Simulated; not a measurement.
Start from PtS2 in the CdI2 type structure (space group P-3m1, No. 164; layered, stacked along the Cartesian z axis).

PtS2 is modelled in the trigonal space group P-3m1 (No. 164), the CdI2 type structure, Pearson symbol hP3. Lattice parameters: a = b = 3.584 Å, c = 4.656 Å, α = β = 90.00°, γ = 120.00°. Pt on 1a has 6 S at 2.395 Å (octahedral). S on 2d sees 3 Pt at 2.395 Å (trigonal pyramidal). (Neighbours: up to the widest gap in distance over summed covalent radii, below 1.35, at either atom; cation-cation and far metal-metal contacts left out.)

The values are results of Kohn–Sham DFT with the PBE-D3(BJ) functional, run with PAW and 420 eV plane waves, no spin-orbit coupling, not measurements.

One change was made to it. Results:

| quantity | base | after |
|---|---|---|
| c/a ratio | 1.299 | 1.177 |
| volume per atom | 17.26 Å³ | 14.73 Å³ |

### Question
Which of these changes matches the shifts?
A. pressure 7 GPa
B. pressure 15 GPa
C. pressure 100 GPa
D. pressure 75 GPa

### Answer
B, pressure 15 GPa. For comparison, the volume per atom in the other runs: pressure 100 GPa gives 11.20 Å³; pressure 7 GPa gives 15.66 Å³; pressure 75 GPa gives 11.83 Å³.

Spin-orbit coupling, missing from the scalar runs, can matter with Pt. Load acts through the strain it causes; cell and atoms are relaxed under it. No phonon test of stability was made. Competing high-pressure phases were not computed. All final runs are without spin polarisation.
